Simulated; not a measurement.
# Cu, response to strain

The parent structure is Cu in the fcc (Cu type) structure (space group Fm-3m, No. 225; a = 3.5768 Å; relaxed with 0.1 eV smearing). Axes: x, y, z lie along the cube axes.

Strains are applied to the cell and any free atomic positions relax.

Method: r2SCAN/PAW, spin-orbit coupling left out.

Candidates:
(a) tensor shear ε_xy = +0.86 %
(b) tensor shear ε_xy = +1.71 %
(c) tensor shear ε_xy = +2.00 %

Notes on the quantities. energy relative to the base: free energy F.

**Question.** Order them by energy relative to the base, highest first.

**Answer.** (c) tensor shear ε_xy = +2.00 % (+5.3 meV/atom), (b) tensor shear ε_xy = +1.71 % (+3.9 meV/atom), (a) tensor shear ε_xy = +0.86 % (+1.0 meV/atom)

No phonon test of stability was made. All final runs are without spin polarisation.
